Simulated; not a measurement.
System: spinel CdAl2O4. Method: PBE (plane waves, PAW).

Settings: plane-wave cutoff 520 eV, 8×8×8 k mesh, Fermi–Dirac smearing 0.01 eV, scalar-relativistic PAW data made under PBE.

Computed points:

```csv
V (Å³/atom),E − E_lowest (meV/atom),P (GPa)
10.399,10.06,7.71
10.616,2.42,3.65
10.832,0.00,0.00
11.049,2.27,-3.29
11.266,8.76,-6.25
```

**Question.** Fit the third-order Birch–Murnaghan equation and give B0 and B′.

**Answer.** V0 = 10.832 Å³/atom, B0 = 173 GPa, B′ = 4.3 (fit to the energies at full precision).

Measured, for comparison: equilibrium volume per atom 10.41 Å³/atom (temperature not stated, no zero-point or thermal correction, from a published cell, temperature and pressure not stated; as tabulated in Brik et al. (2014), arXiv:1401.6631). Computed less measured: equilibrium volume per atom +4.0 %.

Cost on a shared machine: very roughly 6 core-minutes.
